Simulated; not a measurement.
Step 2 of the relaxation of Sb on the As site in zinc-blende BAs, charge 0: positions (Å) and forces (eV/Å). Method: PBE, PAW (plane waves to 420 eV). 2×2×2 shifted k-points, no spin polarisation. The relaxation began from host sites, with small random moves. Other starts of this defect can end lower.

```
64
Lattice="9.6190 0.0000 0.0000 0.0000 0.0000 -9.6190 0.0000 9.6190 0.0000" Properties=species:S:1:pos:R:3:forces:R:3 pbc="T T T"
B     -0.0006    -0.0201     0.0111    0.0613    0.2076   -0.2277
B     -0.0999     2.3508    -2.4930    0.1947   -0.3099    0.0102
B      2.4940     2.3311     0.0432   -0.3668    0.1552    0.3108
B      2.4190    -0.0147    -2.4023   -0.1720    0.1302    0.2271
Sb     1.1819     3.6181    -1.2251   -0.0258   -0.3772    0.4530
As     1.2178     1.1714    -3.6397   -0.5375    0.1568    0.4802
As     3.6464     1.1675    -1.1790   -0.0928   -0.0637   -0.1713
As     3.6396     3.5817    -3.6426   -0.3027    0.2387    0.2171
B     -0.0973     4.8812     0.0691    0.1873    0.1084   -0.0198
B      0.0097     7.2258    -2.4352   -0.0612   -0.1834    0.2559
B      2.3880     7.2112     0.0217    0.2530    0.0597   -0.1665
B      2.4714     4.8329    -2.4743    0.2553    0.6676   -0.2959
As     1.2018     8.3923    -1.1971    0.0268    0.3587   -0.1186
As     1.2157     6.0235    -3.6436   -0.0011   -0.2180    0.1001
As     3.6185     6.0403    -1.2055   -0.1309   -0.2115   -0.1455
As     3.6059     8.4169    -3.5942    0.1602   -0.2194   -0.2445
B      0.0034    -0.0095    -4.8103    0.0115   -0.1778   -0.1806
B      0.0203     2.3882    -7.1947   -0.3372    0.0464   -0.1940
B      2.3888     2.3840    -4.8150    0.2978    0.2173   -0.1428
B      2.4013     0.0065    -7.2069    0.0349   -0.2316    0.1336
As     1.1928     3.6086    -6.0205    0.4247   -0.1995    0.0685
As     1.2082     1.1818    -8.3995    0.1700    0.0944   -0.1604
As     3.6180     1.1861    -6.0043   -0.1669    0.0892   -0.0368
As     3.6428     3.6019    -8.3951    0.0537   -0.3737   -0.2959
B     -0.0073     4.7952    -4.8321   -0.0338    0.1756    0.2438
B      0.0004     7.2107    -7.2038    0.0363    0.1637    0.1624
B      2.4206     7.2173    -4.8214   -0.1349    0.0261   -0.0416
B      2.4483     4.7800    -7.2290   -0.7002    0.3697    0.2050
As     1.2080     8.4095    -6.0088   -0.0641    0.0720   -0.0465
As     1.1941     6.0313    -8.3879    0.0294   -0.4232   -0.0900
As     3.6119     6.0056    -6.0235    0.0418    0.0553    0.1166
As     3.6075     8.4316    -8.4039   -0.0739   -0.1793   -0.1316
B      4.8485    -0.0252     0.0222   -0.1641    0.1594   -0.2273
B      4.8059     2.3984    -2.3892    0.0897   -0.0840   -0.1816
B      7.1972     2.4012     0.0139    0.1839    0.2056   -0.1497
B      7.2120     0.0035    -2.4054   -0.1429   -0.2457    0.0412
As     5.9907     3.6160    -1.1953    0.2519   -0.0973    0.0584
As     5.9966     1.1870    -3.6093    0.1378    0.1053    0.1637
As     8.3848     1.1786    -1.1942    0.2344    0.1873   -0.1752
As     8.3548     3.6176    -3.6405    0.3294   -0.3024    0.1442
B      4.8029     4.8279    -0.0114    0.0406   -0.0648    0.2996
B      4.8228     7.2201    -2.4102   -0.0423    0.0789    0.1153
B      7.1913     7.2228     0.0301    0.1349    0.1470   -0.3684
B      7.1918     4.8167    -2.3832    0.0568    0.0937   -0.2875
As     6.0240     8.4140    -1.2091   -0.0874   -0.0347    0.2066
As     6.0081     6.0143    -3.6188   -0.0682   -0.0773    0.2080
As     8.3845     6.0686    -1.2132    0.0725   -0.4791    0.3413
As     8.4133     8.4192    -3.6071    0.0703    0.0788   -0.1001
B      4.8148    -0.0229    -4.8057   -0.1193    0.1167    0.0375
B      4.8278     2.3889    -7.1849   -0.0103    0.2186   -0.1814
B      7.1903     2.3756    -4.8208   -0.0035    0.2855   -0.0020
B      7.2158    -0.0096    -7.2209    0.0750    0.0622    0.0809
As     6.0174     3.6014    -6.0034   -0.1177    0.0217   -0.0681
As     6.0276     1.2118    -8.4098   -0.2088   -0.3208    0.1491
As     8.4070     1.1836    -6.0100    0.2379    0.0867    0.0403
As     8.3985     3.5936    -8.3749   -0.0996    0.2966   -0.2313
B      4.8141     4.8112    -4.8219    0.1191   -0.1542   -0.0373
B      4.7999     7.2309    -7.2099    0.0303   -0.1492    0.0716
B      7.2173     7.2077    -4.8071    0.0388    0.0508   -0.0418
B      7.1955     4.8214    -7.1982    0.0472   -0.3068    0.0204
As     6.0167     8.4116    -6.0104    0.0048   -0.0240   -0.0177
As     5.9974     6.0226    -8.3937    0.0348   -0.1071   -0.2919
As     8.4133     6.0037    -6.0113    0.0158    0.1729   -0.0322
As     8.4261     8.4149    -8.4145   -0.1786   -0.1449    0.1411
```

The cell's energy here lies 0.22 eV above the relaxed end, reached after 4 steps.
